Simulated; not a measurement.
# PbTe, response to strain

Take PbTe in the rock salt structure (space group Fm-3m, No. 225; a = 6.380 Å) as the base. Axes: x, y, z lie along the cube axes.

Strains are applied to the cell and any free atomic positions relax; under biaxial strain the out-of-plane vector relaxes too.

Calculations: LDA, no SOC.

Candidates:
(a) biaxial strain +1.25 %, plane normal [111], relaxed out of plane
(b) biaxial strain −2.50 %, plane normal [111], relaxed out of plane
(c) biaxial strain −0.83 %, plane normal [111], relaxed out of plane
(d) biaxial strain −1.67 %, plane normal [111], relaxed out of plane
(e) biaxial strain +1.67 %, plane normal [111], relaxed out of plane

Problem. Order them by out-of-plane strain, lowest first.

Solution. (e) biaxial strain +1.67 %, plane normal [111], relaxed out of plane (-1.83 %), (a) biaxial strain +1.25 %, plane normal [111], relaxed out of plane (-1.37 %), (c) biaxial strain −0.83 %, plane normal [111], relaxed out of plane (+0.91 %), (d) biaxial strain −1.67 %, plane normal [111], relaxed out of plane (+1.83 %), (b) biaxial strain −2.50 %, plane normal [111], relaxed out of plane (+2.76 %)

Whether these cells are dynamically stable was not tested.
